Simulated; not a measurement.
```xyz
16
Lattice="6.6602 0.0000 0.0000 0.0000 5.7414 -0.0061 0.0000 -0.0057 5.4057" Properties=species:S:1:pos:R:3 pbc="T T T"
Ga     0.0000     1.9921     0.0423
Ga     3.3301     1.5970     0.0626
Ga     1.4450     4.9010     0.0594
Ga     5.2152     4.9010     0.0594
Ga     1.6390     0.9580     2.7474
Ga     5.0212     0.9580     2.7474
Ga     3.3301     3.8213     2.3090
Ga     0.0000     3.8287     2.7436
N      0.0000     1.9381     2.0654
N      3.3301     1.7947     2.0322
N      1.5859     4.8235     2.0236
N      5.0742     4.8235     2.0236
N      1.5702     0.9671     4.7537
N      5.0899     0.9671     4.7537
As     3.3301     3.7976     4.6763
N      0.0000     3.8226     4.7345
```

The mixing enthalpy is taken against the end members in the wurtzite type (which need not be the stable form of GaAs), relaxed in the same cell and mesh.

Method: PBE (plane waves to 420 eV, PAW). Scalar-relativistic, without spin–orbit coupling; PBE gaps are too small against experiment. Its k-point mesh 3×4×4, Fermi–Dirac width 0.01 eV.

Give the composition and order of this alloy cell, and its volume, bond lengths, mixing enthalpy and gap.

A 16-atom cell of Ga(N,As) started in the wurtzite structure, site fractions N 0.875, As 0.125, short-range order -0.14 among the nearest mixed sites (0 is random, a negative value favours unlike neighbours), space group Pm at the end.
- volume per atom: 12.92 Å³
- Ga–N bonds (within 1.22 times the sum of covalent radii): 1.998 Å on average, from 1.942 to 2.045 (28)
- As–Ga bonds (within 1.22 times the sum of covalent radii): 2.338 Å on average, from 2.320 to 2.367 (4)
- mixing enthalpy per site of the mixed sublattice: 261 meV
- departure of the mean lattice parameter from Vegard's line: under 0.15 %, inside the noise of the relaxations
- PBE gap over the mesh and listed points off it: 0.68 eV
